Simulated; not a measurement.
The parent structure is TiS₂ in the CdI2 type structure (space group P-3m1, No. 164; a = 3.4100 Å, c = 5.7407 Å; layered, stacked along the Cartesian z axis).

Levels (PAW): r2SCAN+rVV10 (500 eV, no spin-orbit coupling); HSE06 (420 eV, spin-orbit coupling left out).

The geometry is relaxed with r2SCAN+rVV10.

* **r2SCAN+rVV10 band gap**: 0.13 eV

Problem. Predict the band gap from HSE06.

Solution. The band gap goes up by 0.48 eV to 0.61 eV.

Single points use the geometry relaxed with r2SCAN+rVV10. HSE06 was sampled on its mesh, a few special points and the semilocal edge points, so its gap is an upper bound. Whether these cells are dynamically stable was not tested. All final runs are without spin polarisation. A zero or small gap of TiS2 can be the functional's error rather than a property of the material.
